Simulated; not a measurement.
A series of runs on TiS2 (P-3m1, 3 atoms in the cell)

```
TiS2
1.0
    1.67891    -2.90796     0.00000
    1.67891     2.90796     0.00000
    0.00000     0.00000     5.61279
Ti S
1 2
Cartesian
  0.00000   0.00000   0.00000
  1.67891   0.96932   1.40320
  1.67891  -0.96932   4.20959
```

Base run A: PBE, self-consistent single point.

Its settings: basis.ecutwfc = 420 eV; kpoints.mp_grid.grid = 15 15 8; hamiltonian.xc = pbe; hamiltonian.pseudopotentials = {kind: paw} (the program's default PAW files); scf.occupations.method = cold; scf.occupations.width = 0.1 eV.

The starting cell has typed, rounded lattice constants, without a prior relaxation at this level. Its lattice was rescaled by a random factor within 2.5 % of one. Spin polarisation is off, so a magnetic state, if there is one, cannot be reached. In the base run, with a pressure of about 5 GPa the cell is away from its equilibrium volume at this level. The program's pressure includes its estimate of the finite-basis (Pulay) stress.

ΔF is the free energy per atom less that of run A. 

```tsv
run	scf.occupations.method, scf.occupations.width	ΔF (meV/atom)	pressure (GPa)	largest force (eV/Å)	TS (meV/atom)
A	cold, 0.1 eV	0.00	5.40	0.386	0.2
B	gaussian, 0.2 eV	-1.31	5.38	0.392	2.9
C	gaussian, 0.3 eV	-3.3	5.36	0.402	7.8
D	fermi_dirac, 0.05 eV	-0.51	5.39	0.388	1.2
E	fermi_dirac, 0.2 eV	-13.3	5.39	0.423	33.5
F	methfessel_paxton, 0.05 eV	0.07	5.40	0.387	0.0
G	methfessel_paxton, 0.3 eV	0.82	5.38	0.387	-2.6
H	cold, 0.05 eV	0.07	5.40	0.387	0.0
I	cold, 0.2 eV	-0.03	5.40	0.385	-0.4
J	tetrahedron, default	0.14	5.47	0.373	0.0
```

Run J against A: The free energy stays essentially unchanged (within 1 meV/atom), the pressure moves little (5.40 to 5.47 GPa) and the largest force goes from 0.386 to 0.373 eV/Å.

Run B against A: The free energy falls by 1.3 meV/atom, the pressure hardly changes (5.40 to 5.38 GPa) and the largest force moves little (0.386 to 0.392 eV/Å).

Keys are those of the program.
